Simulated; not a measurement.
## GaP/ZnS (001) superlattice on ZnS, mixed-anion interfaces in a 2x1 pattern

A (001) superlattice of 6 double layers of GaP and 6 of ZnS (both in the zinc blende type), in-plane lattice that of ZnS; at each interface one plane holds the two anions half and half, in a 2x1 pattern; the cell holds S12P12Ga12Zn12.

These are PBE (plane waves to 420 eV, PAW) values and carry that method's errors. Spin–orbit coupling is left out; PBE gaps are too small against experiment. Its k-point mesh 3×6×1, Fermi–Dirac width 0.01 eV.

The period is 33.05 Å, the in-plane lattice vector is 7.699 Å and the PBE gap of the superlattice over the mesh and listed points off it comes out as 1.02 eV.

```xyz
48
Lattice="7.6986 0.0000 0.0000 0.0000 3.8493 0.0000 0.0000 0.0000 33.0505" Properties=species:S:1:pos:R:3 pbc="T T T"
S      1.9246     0.0000    33.0854
P      5.7739     0.0000     0.0184
Ga     1.9246     1.9246     1.4732
Ga     5.7739     1.9246     1.3355
P     -0.0247     1.9246     2.7873
P      3.8740     1.9246     2.7873
Ga     0.0166     0.0000     4.1754
Ga     3.8327     0.0000     4.1754
P      1.9246     0.0000     5.5803
P      5.7739     0.0000     5.5475
Ga     1.9246     1.9246     6.9661
Ga     5.7739     1.9246     6.9389
P     -0.0090     1.9246     8.3406
P      3.8583     1.9246     8.3406
Ga    -0.0093     0.0000     9.7294
Ga     3.8586     0.0000     9.7294
P      1.9246     0.0000    11.1012
P      5.7739     0.0000    11.1334
Ga     1.9246     1.9246    12.4839
Ga     5.7739     1.9246    12.5282
P      0.0257     1.9246    13.8942
P      3.8236     1.9246    13.8942
Ga    -0.0881     0.0000    15.2756
Ga     3.9374     0.0000    15.2756
S      1.9246     0.0000    16.6317
P      5.7739     0.0000    16.7142
Zn     1.9246     1.9246    18.0881
Zn     5.7739     1.9246    18.0092
S      0.0078     1.9246    19.4166
S      3.8415     1.9246    19.4166
Zn     0.0150     0.0000    20.7797
Zn     3.8343     0.0000    20.7797
S      1.9246     0.0000    22.1560
S      5.7739     0.0000    22.1233
Zn     1.9246     1.9246    23.5155
Zn     5.7739     1.9246    23.4870
S     -0.0098     1.9246    24.8612
S      3.8591     1.9246    24.8612
Zn    -0.0124     0.0000    26.2225
Zn     3.8617     0.0000    26.2225
S      1.9246     0.0000    27.5615
S      5.7739     0.0000    27.6035
Zn     1.9246     1.9246    28.9146
Zn     5.7739     1.9246    28.9724
S      0.0320     1.9246    30.3065
S      3.8172     1.9246    30.3065
Zn    -0.0762     0.0000    31.6710
Zn     3.9255     0.0000    31.6710
```
